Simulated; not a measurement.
KBr: strain along the normal

KBr (rock salt, Fm-3m, 37.688 Å³/atom at rest) under an equal strain ε in the (111) plane with the normal axis free, as in a coherent film. PBE in a plane-wave DFT program (PAW, default set), 420 eV, 9×9×9 Γ-centred mesh, Fermi-Dirac smearing 0.05 eV; ions are relaxed within the symmetry of each cell.

Here s stands for strain and y for normal strain.

```
strain (%)  normal strain (%)
----------  -----------------
-2.50                       ?
-1.25                    1.21
-0.83                    0.81
-0.42                    0.41
0.00                     0.00
0.42                    -0.41
0.83                    -0.81
1.25                    -1.23
```

**Question.** Fit y against s with a straight line, and predict the withheld value at s = -2.50.

**Answer.** Means: s 0, y -0.003. About the means, the sum of products is -4.7390 and the sum of squares of s is 4.8556; the slope is their ratio. Least squares gives y = -0.003 - 0.9760·s. Residuals (row less fit): -0.007, 0.003, 0.003, 0.003, 0.003, 0.003, -0.007; standard error 0.005 (degrees of freedom: 5). The slope, -0.98 ± 0.00, is the elastic response of the normal axis. At the withheld row, y = -0.003 - 0.9760 × (-2.50) = 2.437%. The calculation gives 2.40%, 0.037% below the prediction (1.0 % of the range of y, the withheld row included). The row lies outside the fitted rows, so this is an extrapolation. The residuals are negative at both ends and positive between: a slight downward curvature, close to the rounding of the table, which grows outside the fitted rows.

One order more, fitted to all 13 runs of the series, follows each within 0.01, so the miss is the next term of a smooth law. Rows are the converged runs of the series near zero and its far end; series whose fitted rows scatter by over a few per cent of the range, as at a crossing or softening among them, aren't shown in this form. Most that stay on the fit to the last digits aren't either.
